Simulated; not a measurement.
## How the cohesive energy of NbP (I4₁md, No. 109; start mp-9339) moves with the method

No measured value is used here.

```json
[
 {"level (code)": "LDA", "value (eV/atom)": "7.58", "cell (Å³/atom)": "15.32"},
 {"level (code)": "PBE", "value (eV/atom)": "___", "cell (Å³/atom)": "16.00"},
 {"level (code)": "PBEsol", "value (eV/atom)": "6.91", "cell (Å³/atom)": "15.56"},
 {"level (code)": "PBE-D3(BJ)", "value (eV/atom)": "6.91", "cell (Å³/atom)": "15.46"},
 {"level (code)": "r²SCAN", "value (eV/atom)": "6.02", "cell (Å³/atom)": "15.97"}
]
```

Complete the blanks.


- PBE, value (eV/atom): 6.27

LDA, PBE, PBEsol, PBE-D3(BJ), r²SCAN: the crystal's run has no spin polarisation (the free atoms' runs do), so it can have missed a magnetic state. LDA, PBE, PBEsol, PBE-D3(BJ), r²SCAN: the relaxation could not lower the start's symmetry, so the cell can be a saddle point above a distorted one. LDA, PBEsol: the free Nb atom ended with fractionally filled levels, so its electronic state is in doubt. Each level is taken at its own relaxed cell. Cutoffs differ between the levels. The program's density-functional and Hartree–Fock values are scalar-relativistic unless marked +SOC, with PAW data made under PBE.

A start named mp-… is a Materials Project structure, which can be a computed phase never made.
